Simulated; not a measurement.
The reference is GaAs in the zinc blende structure (space group F-43m, No. 216).

```
CELL_PARAMETERS angstrom
      0.00000     2.87279     2.87279
      2.87279     0.00000     2.87279
      2.87279     2.87279     0.00000
ATOMIC_POSITIONS crystal
  Ga 0.00000 0.00000 0.00000
  As 0.25000 0.25000 0.25000
```

Cartesian axes are those of the cell as printed.

All numbers come from Kohn–Sham DFT with the PBE functional, run with PAW and 420 eV plane waves, scalar-relativistic without spin-orbit coupling.

Before the change:

| Property | Result |
|---|---|
| Smallest direct gap | 0.16 eV |
| Valley order | Γ 0.16 eV; L along ⟨111⟩ 0.87 eV; a point along ⟨100⟩, about 0.9 Å⁻¹ from Γ 1.49 eV |

Now apply this change: biaxial strain +2.50 %, plane normal [111], relaxed out of plane (Cartesian); in-plane vectors clamped, the third vector and the atoms free.

What does the calculation give for the out-of-plane strain, smallest direct gap and valley order after the change?

The out-of-plane strain comes out as -0.98 %; the smallest direct gap goes up by 0.065 eV (0.16 eV → 0.22 eV); the valley order (the lowest conduction-band minima on the path, energy above the VBM, named in the base's zone) changes from Γ 0.16 eV; L along ⟨111⟩ 0.87 eV; a point along ⟨100⟩, about 0.9 Å⁻¹ from Γ 1.49 eV to Γ 0.06 eV; L along [111] 0.39 eV; L along [1-1-1] 0.77 eV; a point along [001], about 0.9 Å⁻¹ from Γ 1.38 eV.

No phonon test of stability was made. The zero or small gap of GaAs can change with the level of theory.
